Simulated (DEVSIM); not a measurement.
Structure: TiN/SiON/p-Ge capacitor, at 400 K.

```csv
layer (left to right),material,thickness (nm),Na (cm⁻³)
1,SiON,6.50,-
2,Ge,660,8.1e17
```

Metal gate on the left, work function 4.7 eV. Fixed charge at the semiconductor interface -5.8e11 cm⁻² (in units of +e); interface traps 2e12 cm⁻² eV⁻¹, uniform in energy, neutral level at 0.5 of the gap above the valence band.

The device is made up for the run: typed textbook-type constants, with dimensions and the other settings drawn at random. Values at 300 K; Nc and Nv go as T^1.5, mobilities as T to minus their exponent, the gap by Varshni's rule with the affinity fixed.

```
parameter         SiON        Ge
----------------  ----  --------
gap (eV)             7     0.664
affinity (eV)      1.4         4
permittivity       5.5        16
Nc (cm⁻³)            -   1.04e19
Nv (cm⁻³)            -      6e18
Varshni α (eV/K)     -  0.000477
Varshni β (K)        -       235
```

Model (solved in DEVSIM): 1D Poisson equation in equilibrium, Boltzmann statistics, complete ionisation; no quantum confinement or tunnelling. Metal contacts follow the ideal Schottky-Mott rule: no Fermi-level pinning, no interface dipoles.

Problem. Tabulate band edges, carrier densities and field at 0.9 V on the gate.

Solution. Energies count from the Fermi level of the right contact; mesh points crowd at the junctions.

| x (μm) | Ec (eV) | Ev (eV) | n (cm⁻³) | p (cm⁻³) | field (V/cm) |
|---|---|---|---|---|---|
| 0.000 | 2.400 | -4.600 | < 1e2 | < 1e2 | 770000 |
| 0.0009288 | 2.471 | -4.529 | < 1e2 | < 1e2 | 770000 |
| 0.002327 | 2.579 | -4.421 | < 1e2 | < 1e2 | 770000 |
| 0.004055 | 2.711 | -4.289 | < 1e2 | < 1e2 | 770000 |
| 0.005837 | 2.848 | -4.152 | < 1e2 | < 1e2 | 770000 |
| 0.006668 | 0.302 | -0.322 | 2.5e15 | 8.0e14 | 190000 |
| 0.007868 | 0.324 | -0.300 | 1.3e15 | 1.5e15 | 180000 |
| 0.01123 | 0.380 | -0.244 | 2.6e14 | 7.8e15 | 150000 |
| 0.01653 | 0.448 | -0.176 | 3.6e13 | 5.6e16 | 100000 |
| 0.02660 | 0.516 | -0.108 | 5.1e12 | 4.0e17 | 36000 |
| 0.04440 | 0.539 | -0.085 | 2.6e12 | 7.8e17 | 2500 |
| 0.09623 | 0.540 | -0.084 | 2.5e12 | 8.1e17 | ≈ 0 |
| 0.1780 | 0.540 | -0.084 | 2.5e12 | 8.1e17 | ≈ 0 |
| 0.3335 | 0.540 | -0.084 | 2.5e12 | 8.1e17 | ≈ 0 |
| 0.5204 | 0.540 | -0.084 | 2.5e12 | 8.1e17 | ≈ 0 |
| 0.5902 | 0.540 | -0.084 | 2.5e12 | 8.1e17 | ≈ 0 |
| 0.6269 | 0.540 | -0.084 | 2.5e12 | 8.1e17 | ≈ 0 |
| 0.6455 | 0.540 | -0.084 | 2.5e12 | 8.1e17 | ≈ 0 |
| 0.6581 | 0.540 | -0.084 | 2.5e12 | 8.1e17 | ≈ 0 |
| 0.6626 | 0.540 | -0.084 | 2.5e12 | 8.1e17 | ≈ 0 |
| 0.6650 | 0.540 | -0.084 | 2.5e12 | 8.1e17 | ≈ 0 |
| 0.6665 | 0.540 | -0.084 | 2.5e12 | 8.1e17 | ≈ 0 |
